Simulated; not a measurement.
## K2PtC2 (space group P-3m1, No. 164; a cell from a computed database, its experimental status unchecked)

Space group P-3m1 (No. 164); a = b = 5.2104 Å, c = 5.2258 Å, α = β = 90.00°, γ = 120.00°

```
atom  site  symmetry       x       y       z
----  ----  --------  ------  ------  ------
K       2d       3m.  0.6667  0.3333  0.2259
Pt      1b      -3m.  0.0000  0.0000  0.5000
C       2c       3m.  0.0000  0.0000  0.1220
```

Computed with PBE (PAW; 420 eV plane waves; no spin-orbit coupling), earlier PAW set. Settings: 7×7×7 k-points, 0.05 eV Fermi–Dirac smearing.

- Volume per atom = 24.57 Å³
- Density = 4.02 g/cm³
- Band gap = 0.93 eV, indirect, A → L
- Total energy = -3220.536 eV/atom (σ→0; compares only within this code and set-up)

Spin-orbit coupling, missing from the scalar runs, can matter with Pt. Stability against distortions was not tested.
